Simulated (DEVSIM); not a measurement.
System: TiN/AlN/p-Si capacitor, at 250 K.

Layer 1 from the left is AlN, thickness (nm) 12.0. Layer 2 from the left is Si, thickness (nm) 490, Na (cm⁻³) 1.4e18.

Metal gate on the left, work function 4.7 eV. Fixed charge at the semiconductor interface 5.7e11 cm⁻² (in units of +e); no interface traps.

This is a model device: material constants are rounded textbook-type values typed into the input, and sizes, dopings and lifetimes were drawn at random. Values at 300 K; Nc and Nv go as T^1.5, mobilities as T to minus their exponent, the gap by Varshni's rule with the affinity fixed.

AlN: gap (eV) 6.1, affinity (eV) 1.9, permittivity 8.5. Si: gap (eV) 1.124, affinity (eV) 4.05, permittivity 11.7, Nc (cm⁻³) 2.86e19, Nv (cm⁻³) 3.1e19, Varshni α (eV/K) 0.000473, Varshni β (K) 636.

Simulated with DEVSIM: 1D Poisson equation in equilibrium, Boltzmann statistics, complete ionisation; no quantum confinement or tunnelling. Metal contacts follow the ideal Schottky-Mott rule: no Fermi-level pinning, no interface dipoles.

### Question
What does the simulation give for the flat-band voltage, the minimum of the low-frequency capacitance?

### Answer
flat-band voltage -0.57 V; minimum of the low-frequency capacitance 0.231 μF/cm².
